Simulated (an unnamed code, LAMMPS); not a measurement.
Random Si-Ge alloy, 5x5x5 cubic cells, lattice parameter by Vegard's rule

Cell 27.57 × 27.57 × 27.57 Å, Si846Ge154, 1000 atoms. Prepared with Tersoff's 1989 multicomponent potential (SiCGe.tersoff) in LAMMPS: minimisation of the atomic positions in a fixed cell, which is stretched for this potential (pressure −2.4 GPa). 

That structure was relaxed on for a few steps only, short of a minimum and in the same fixed cell, with PBE, support functions at accuracy medium on the grid of 370 eV in the unnamed code. Basis: localised support functions (accuracy medium) on a full density matrix. k-points: zone centre alone; occupations: Fermi-Dirac, 0.020 eV; spin polarisation not allowed. No spin-orbit coupling.

### Question
What do these first DFT steps change in the classical structure?

### Answer
The energy falls by 0.2 meV an atom over 2 steps; atoms move by 0.009 Å root mean square, 0.02 Å at most.
| quantity | classical minimum | after DFT steps |
|---|---|---|
| 4-fold atoms (%) | 100.0 | 100.0 |
| spread of bond angles (°) | 0.7 | 0.9 |
